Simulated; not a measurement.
**A computed series for LiOsO3: element substitutions**

Base system: LiOsO₃ (space group R3c, No. 161).

```yaml
crystal:
  lattice:
    - [2.51482, 1.45193, 4.40634]
    - [-2.51482, 1.45193, 4.40634]
    - [0.00000, -2.90386, 4.40634]
  atoms:
    - { symbol: Li, position: [0.71501, 0.71501, 0.71501] }
    - { symbol: Li, position: [0.21501, 0.21501, 0.21501] }
    - { symbol: Os, position: [0.50002, 0.50002, 0.50002] }
    - { symbol: Os, position: [0.00002, 0.00002, 0.00002] }
    - { symbol: O, position: [0.38073, 0.12075, 0.75566] }
    - { symbol: O, position: [0.75566, 0.38073, 0.12075] }
    - { symbol: O, position: [0.12075, 0.75566, 0.38073] }
    - { symbol: O, position: [0.25566, 0.62075, 0.88073] }
    - { symbol: O, position: [0.88073, 0.25566, 0.62075] }
    - { symbol: O, position: [0.62075, 0.88073, 0.25566] }
```

Each row replaces one element on all its sites; cell and atoms are relaxed.

All numbers come from Kohn–Sham DFT with the PBEsol functional, run with PAW and 420 eV plane waves, no spin-orbit coupling.

**Question.** Only one of these keeps the space group of the base. Which?
(A) Li → B
(B) Li → Ba
(C) Os → Pb

**Answer.** C, Os → Pb. Computed: Li → Ba: Pm-3m (No. 221); Li → B: R-3c (No. 167); Os → Pb: R3c (No. 161)

A substituted structure can be a hypothetical phase: it was relaxed in the symmetry of its start and not tested for stability. Starting moments died away in a run here; a magnetic solution may still exist. No Hubbard U is applied, and the spin state is the run's own (BaOsO3 without spin polarisation; LiOsO3 without spin polarisation; OsBO3 without spin polarisation; LiPbO3 ferromagnetic, with 2.0 µB per 10-atom cell). LiOsO3 itself is known as a polar metal.
